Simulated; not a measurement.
**CaS, response to strain**

Take CaS in the rock salt structure (space group Fm-3m, No. 225) as the base.

```
CELL_PARAMETERS angstrom
      0.00000     2.85601     2.85601
      2.85601     0.00000     2.85601
      2.85601     2.85601     0.00000
ATOMIC_POSITIONS crystal
  Ca 0.00000 0.00000 0.00000
  S  0.50000 0.50000 0.50000
```

Cartesian axes are those of the cell as printed.

Strains are applied to the cell and any free atomic positions relax; under biaxial strain the out-of-plane vector relaxes too.

Computed with PBE (PAW; 420 eV plane waves; spin-orbit coupling left out).

Notes on the quantities. in-plane stress: mean in-plane stress (compression positive).

```csv
change,ratio −ε⊥/ε∥,in-plane stress
"biaxial strain −2.50 %, plane normal [111], relaxed out of plane",0.68,+3.0 GPa
"biaxial strain −1.67 %, plane normal [111], relaxed out of plane",0.67,+2.0 GPa
"biaxial strain −1.25 %, plane normal [111], relaxed out of plane",0.67,+1.5 GPa
"biaxial strain −0.83 %, plane normal [111], relaxed out of plane",0.67,+1.0 GPa
"biaxial strain −0.42 %, plane normal [111], relaxed out of plane",–,+0.5 GPa
"biaxial strain +1.25 %, plane normal [111], relaxed out of plane",0.69,-1.4 GPa
"biaxial strain +1.67 %, plane normal [111], relaxed out of plane",0.69,-1.8 GPa
"biaxial strain +2.08 %, plane normal [111], relaxed out of plane",0.69,-2.2 GPa
"biaxial strain +2.50 %, plane normal [111], relaxed out of plane",0.69,-2.6 GPa
```

No phonon test of stability was made.
